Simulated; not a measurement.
A 31-atom cell of Cu vacancy + Mg on the Cu site in fcc Cu, charge 0, off equilibrium (a step of a relaxation). All values below come from PBE, PAW (plane waves to 420 eV). 6×6×6 shifted k-points, no spin polarisation. The relaxation began from host sites. No random moves were made, so the site's symmetry is held.

```
31
Lattice="7.260 0.000 0.000 0.000 7.260 0.000 0.000 0.000 7.260" Properties=species:S:1:pos:R:3 pbc="T T T"
Mg     0.000     1.787     1.787
Cu     1.831    -0.015     1.813
Cu     1.831     1.813    -0.015
Cu     0.000    -0.013     3.640
Cu     0.000     1.809     5.453
Cu     1.810    -0.001     5.455
Cu     1.823     1.812     3.640
Cu     0.000     3.640    -0.013
Cu     0.000     5.453     1.809
Cu     1.823     3.640     1.812
Cu     1.810     5.455    -0.001
Cu     0.000     3.638     3.638
Cu     0.000     5.456     5.456
Cu     1.815     3.635     5.446
Cu     1.815     5.446     3.635
Cu     3.630    -0.003    -0.003
Cu     3.630     1.814     1.814
Cu     5.429    -0.015     1.813
Cu     5.429     1.813    -0.015
Cu     3.630    -0.004     3.638
Cu     3.630     1.814     5.444
Cu     5.450    -0.001     5.455
Cu     5.437     1.812     3.640
Cu     3.630     3.638    -0.004
Cu     3.630     5.444     1.814
Cu     5.437     3.640     1.812
Cu     5.450     5.455    -0.001
Cu     3.630     3.633     3.633
Cu     3.630     5.448     5.448
Cu     5.444     3.635     5.446
Cu     5.444     5.446     3.635
```

Task: Which atoms (counted from 1) feel the largest forces, and how much energy is released by the end of this relaxation?

Result: 
```json
[
 {"atom": "Mg1", "Fx": "0.00", "Fy": "-0.28", "Fz": "-0.28", "size (eV/Å)": "0.40"},
 {"atom": "Cu2", "Fx": "0.16", "Fy": "-0.19", "Fz": "-0.04", "size (eV/Å)": "0.25"},
 {"atom": "Cu3", "Fx": "0.16", "Fy": "-0.04", "Fz": "-0.19", "size (eV/Å)": "0.25"},
 {"atom": "Cu18", "Fx": "-0.16", "Fy": "-0.19", "Fz": "-0.04", "size (eV/Å)": "0.25"},
 {"atom": "Cu19", "Fx": "-0.16", "Fy": "-0.04", "Fz": "-0.19", "size (eV/Å)": "0.25"}
]
```
Relaxation lowers the energy by 0.082 eV.
